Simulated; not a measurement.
## Hypothetical rock salt ZnS: pressure 10 GPa

Take ZnS in the rock salt structure (space group Fm-3m, No. 225; a = 5.0181 Å; a hypothetical phase, not in the database extracts checked) as the base.

One thing is altered: a hydrostatic pressure of 10 GPa.

All numbers come from PBEsol, PAW, 420 eV (no spin-orbit coupling). k-mesh 16×16×16 (Γ-centred); smearing 0.05 eV (Fermi–Dirac).

```csv
quantity,base,changed,shift
volume per atom,15.80 Å³,14.53 Å³,-1.27 Å³
lattice parameter a,9.483 bohr,9.222 bohr,-0.261 bohr
shortest interatomic distance,4.741 bohr,4.611 bohr,-0.1306 bohr
enthalpy H = E + PV relative to the base's energy,–,+0.94 eV/atom,–
band gap,zero,zero,–
```

Load acts through the strain it causes; cell and atoms are relaxed under it. No phonon test of stability was made. Competing high-pressure phases were not computed. The base started in Pnma and relaxed to Fm-3m at this level. The final runs are not spin-polarised. The zero or small gap of ZnS can change with the level of theory.
